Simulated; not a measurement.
Cubic perovskite PbTiO3 (cubic high-temperature phase), treated with PBE0 (PAW).

Numerical settings: plane-wave cutoff 520 eV, 6×6×6 k mesh, no spin polarisation, scalar-relativistic PAW data made under PBE.

Computed at the level's own relaxed cell.

```
PbTiO3
1.0
    3.92205     0.00000     0.00000
    0.00000     3.92205     0.00000
    0.00000     0.00000     3.92205
Ti Pb O
1 1 3
Cartesian
  1.96103   1.96103   1.96103
  0.00000   0.00000   0.00000
  1.96103   0.00000   1.96103
  0.00000   1.96103   1.96103
  1.96103   1.96103   0.00000
```

Task: Give the elastic tensor (Voigt notation, GPa, ions relaxed, in the Cartesian axes of the cell as printed).

Result: 
```
  326.5   134.7   134.7     0.0     0.0     0.0
  134.7   326.5   134.7     0.0     0.0     0.0
  134.7   134.7   326.5     0.0     0.0     0.0
    0.0     0.0     0.0   114.7     0.0     0.0
    0.0     0.0     0.0     0.0   114.7     0.0
    0.0     0.0     0.0     0.0     0.0   114.7
```

Note: the relaxation could not lower the start's symmetry, so the cell can be a saddle point above a distorted one.

Spin–orbit coupling is not included; it can shift volumes and moduli of such heavy elements.

The program is a quantum-chemistry and plane-wave code.
